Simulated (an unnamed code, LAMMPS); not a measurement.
Crystalline Si, 1000 atoms, one frame of classical dynamics at 1600 K, cell scaled from the potential's lattice parameter to the PBE one and held. Cell 27.35 × 27.35 × 27.35 Å, Si1000, 1000 atoms. Prepared with modified Tersoff potential of Kumagai et al. (Si.tersoff.mod) in LAMMPS: 30 ps at 1600 K at fixed volume, last frame. The 60 atoms nearest one atom, with forces from PBE, support functions at accuracy medium on the grid of 420 eV (unnamed code) on the whole cell:

| x (Å) | y | z | Fx (eV/Å) | Fy | Fz |
|---|---|---|---|---|---|
| 0.000 | 0.000 | 0.000 | 1.08 | -0.28 | 0.47 |
| -1.327 | -1.469 | -1.156 | -0.66 | -0.44 | -1.10 |
| -1.393 | 1.460 | 1.107 | 0.67 | 0.30 | 1.84 |
| 1.481 | 1.299 | -1.354 | -0.72 | 0.71 | -0.65 |
| 1.184 | -1.397 | 1.663 | -0.32 | 1.36 | -0.65 |
| -2.713 | -0.020 | 2.434 | 0.30 | 0.02 | 1.66 |
| 2.573 | -2.585 | 0.219 | -0.47 | -0.52 | 0.51 |
| 2.580 | 0.367 | 2.581 | -0.98 | -1.53 | 0.80 |
| -2.695 | -0.096 | -2.517 | -0.50 | 1.09 | -1.55 |
| -0.121 | 2.599 | -2.817 | 3.03 | -1.38 | -1.04 |
| -0.086 | -2.786 | -2.701 | -0.47 | 0.14 | 0.60 |
| 2.448 | 3.104 | 0.010 | 0.42 | -1.40 | -0.22 |
| -0.336 | -2.701 | 2.924 | 0.60 | 0.91 | 0.16 |
| -2.707 | 2.943 | 0.022 | -0.54 | -0.03 | -1.74 |
| 2.867 | -0.022 | -2.870 | -1.19 | -0.55 | 1.46 |
| -0.141 | 3.124 | 2.737 | -0.68 | -0.83 | -0.63 |
| -2.822 | -3.057 | -0.145 | 0.53 | 0.88 | 0.12 |
| 3.812 | -1.446 | -1.229 | 0.18 | 0.65 | -1.56 |
| 1.580 | -3.812 | -1.469 | -1.49 | -0.98 | 0.98 |
| 3.880 | 1.612 | 1.306 | 0.38 | 0.19 | -2.22 |
| -4.013 | -1.458 | 1.103 | 0.12 | 1.32 | -0.92 |
| -1.246 | -4.074 | 1.322 | -1.93 | -0.37 | 0.52 |
| -1.074 | 4.082 | -1.599 | -2.92 | 1.83 | 1.71 |
| 1.579 | -1.751 | -3.857 | -1.09 | 2.70 | -0.97 |
| 1.363 | 1.823 | 3.926 | -1.21 | -1.72 | 0.66 |
| -1.235 | 1.305 | -4.344 | 0.10 | -1.77 | 1.79 |
| -4.261 | 1.520 | -1.446 | 2.50 | -0.15 | 0.71 |
| -1.554 | -1.316 | 4.422 | 0.11 | 0.70 | -1.16 |
| 1.133 | 4.544 | 1.383 | 0.75 | 0.31 | -0.49 |
| 5.038 | 0.056 | -0.208 | 2.13 | 1.43 | 1.90 |
| 0.006 | -5.194 | -0.158 | 1.68 | -1.31 | -0.62 |
| -5.456 | 0.259 | 0.035 | -0.19 | -1.80 | 0.19 |
| 0.367 | -0.119 | -5.469 | -0.51 | 0.00 | -0.29 |
| 0.001 | 0.254 | 5.589 | -0.73 | 0.19 | -1.90 |
| 4.231 | -0.759 | 3.790 | 0.01 | -1.05 | 1.10 |
| 3.731 | 4.023 | -1.740 | 0.16 | 0.97 | 0.38 |
| -0.235 | 5.752 | -0.216 | 1.19 | -0.18 | 0.84 |
| 1.227 | -3.699 | 4.285 | 1.32 | -0.73 | -0.37 |
| 3.987 | -3.965 | 1.401 | -0.47 | -2.25 | -0.49 |
| -4.043 | 1.385 | 3.928 | -0.10 | 0.21 | -0.12 |
| -1.443 | -4.320 | -3.833 | -0.02 | 0.64 | -1.45 |
| 1.407 | 3.925 | -4.285 | -0.68 | 1.08 | 0.43 |
| -4.145 | -1.121 | -4.201 | 0.03 | -1.97 | 1.10 |
| -4.090 | 4.176 | 1.493 | 1.53 | 0.97 | -0.88 |
| 4.314 | 1.112 | -4.208 | 0.15 | 1.28 | -1.05 |
| -1.491 | 4.201 | 4.384 | 0.16 | 0.56 | -2.10 |
| -4.297 | -4.348 | -1.471 | -0.50 | -0.14 | -0.51 |
| 5.195 | -2.579 | -2.685 | 2.81 | 0.43 | 1.56 |
| -5.294 | -2.649 | 2.482 | -1.42 | 0.54 | 0.91 |
| 2.912 | -2.049 | 5.367 | -0.78 | -1.76 | 0.03 |
| 2.790 | -5.211 | -2.820 | 0.75 | 0.32 | -0.61 |
| 5.092 | -2.884 | 2.999 | 0.98 | 2.24 | -0.67 |
| 5.412 | 2.842 | 2.461 | 0.60 | 0.61 | 1.31 |
| 2.432 | -5.382 | 2.929 | 1.71 | 2.22 | 0.48 |
| -2.649 | 2.636 | -5.462 | 0.76 | 1.36 | 1.19 |
| -5.195 | 2.937 | -2.921 | -1.64 | 0.14 | -0.67 |
| -2.704 | 2.638 | 5.502 | -0.29 | -0.26 | 0.40 |
| -2.821 | -2.934 | -5.291 | 0.81 | 1.71 | 0.18 |
| 2.951 | -2.477 | -5.459 | 0.05 | -0.56 | -0.38 |
| -2.672 | -5.478 | 2.753 | 0.44 | 0.76 | -0.46 |
